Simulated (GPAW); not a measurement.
A self-consistent single point of InP (F-43m, 2 atoms in the cell) with GPAW.

Level of theory: PBEsol, GPAW PAW datasets PBEsol (made by gpaw-setup) (plane waves; GPAW).

```
InP
1.0
    0.00000     3.01072     3.01072
    3.01072     0.00000     3.01072
    3.01072     3.01072     0.00000
In P
1 1
Direct
  0.00000   0.00000   0.00000
  0.25000   0.25000   0.25000
```

Reference input (self-consistent single point, DFT PBE, plane waves, GPAW PAW datasets PBE (gpaw-data 1.0.1)): mode = pw; ecut = 550 eV; xc = PBE; kpts = 5 5 5; mesh shift (steps) = 0 0 0; occupations.name = fermi-dirac; occupations.width = 0.01 eV; nbands = -8; convergence.bands = -6; symmetry.symmorphic = false; symmetry.tolerance = 0.0005; maxiter = 120. This run's input differs from it in these lines:

```diff
@@ -13,3 +13,3 @@
 calc = GPAW(mode=PW(550),
-            xc='PBE',
+            xc='PBEsol',
             kpts=(5, 5, 5),
```

Its files differ too (potentials: GPAW PAW datasets PBEsol (made by gpaw-setup)).

The program printed (abridged):

```
     iter     time        total  log10-change:
                         energy   eigst   dens
iter:   1 --:--:--    -9.620322   +0.51
iter:   2 --:--:--    -9.552390   -1.03  -1.12
iter:   3 --:--:--    -9.297450   -1.56  -1.16
iter:   4 --:--:--    -9.293910   -3.18  -1.53
iter:   5 --:--:--    -9.287623   -2.90  -1.64
iter:   6 --:--:--    -9.286317c  -4.14  -2.60
iter:   7 --:--:--    -9.286454c  -5.20  -2.71
iter:   8 --:--:--    -9.286166c  -4.25  -2.65
iter:   9 --:--:--    -9.286193c  -5.80  -3.35
iter:  10 --:--:--    -9.286187c  -6.57  -3.45
iter:  11 --:--:--    -9.286118c  -5.59  -3.56
iter:  12 --:--:--    -9.286110c  -6.14  -3.89
iter:  13 --:--:--    -9.286110c  -7.43c -4.30c
Converged after 13 iterations.

Dipole moment: (-2.665876, -2.665876, -2.665876) |e|*Ang

Energy contributions relative to reference atoms: (reference = -169189.500966)

Kinetic:        +14.453068
Potential:      -14.072106
External:        +0.000000
XC:              -9.796381
Entropy (-ST):   -0.000001
Local:           +0.129309
SIC:             +0.000000
--------------------------
Free energy:     -9.286110
Extrapolated:    -9.286110

Showing only first 2 kpts
 Kpt  Band  Eigenvalues  Occupancy
  0     7      4.01097    1.99979
  0     8      4.01097    1.99979
  0     9      4.18291    0.00064
  0    10      7.97901    0.00000

  1     7      3.05571    2.00000
  1     8      3.05571    2.00000
  1     9      6.52676    0.00000
  1    10      6.81901    0.00000

Fermi level: 4.10243

Gap: 0.172 eV
Transition (v -> c):
  (s=0, k=0, n=8, [0.00, 0.00, 0.00]) -> (s=0, k=0, n=9, [0.00, 0.00, 0.00])
No difference between direct/indirect transitions
Energy (eV): -9.28611

Forces in eV/Ang:
  0 In    0.00000   -0.00000    0.00000
  1 P     0.00000    0.00000    0.00000

Stress tensor:
     0.027427     0.000000    -0.000000
     0.000000     0.027427     0.000000
    -0.000000     0.000000     0.027427
Stress (GPa, Voigt): [ 4.3943  4.3943  4.3943  0.     -0.      0.    ]
```

The run converged in 13 iterations. GPAW prints stress with tension positive. Against the reference run the pressure goes from -2.09 to -4.39 GPa and the gap on the mesh goes from 0.264 to 0.172 eV.

The starting cell comes from a database of computed structures (which also holds hypothetical and non-ambient phases and stackings), without a prior relaxation at this level. Its lattice was rescaled by a random factor within 2.5 % of one. With a pressure of about -4 GPa the cell is away from its equilibrium volume at this level.
